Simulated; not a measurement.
Base system: CsPbCl$_{3}$ in the cubic perovskite structure (space group Pm-3m, No. 221; a = 5.6188 Å).

Modification: every Cl is replaced by S; the structure is relaxed again.

Levels (PAW, earlier PAW set): PBEsol (420 eV, no spin-orbit coupling); r2SCAN (500 eV, no SOC).

The geometry is relaxed with PBEsol.

| Quantity | Value |
|---|---|
| PBEsol pressure | 0.0 GPa |

**Question.** Predict the pressure from r2SCAN.

**Answer.** The pressure goes from zero to 1.2 GPa.

Single points use the geometry relaxed with PBEsol. Their cutoffs differ, which shifts pressures a little. No phonon test of stability was made. As relaxed here, CsPbS3 is a hypothetical phase, not in the database extracts checked. All final runs are without spin polarisation. An odd electron count without spin: CsPbS3. Many cubic perovskites are stable only at high temperature; tilts and polar distortions were not tested. This is not the structure that CsPbCl3 has at room temperature and ambient pressure.
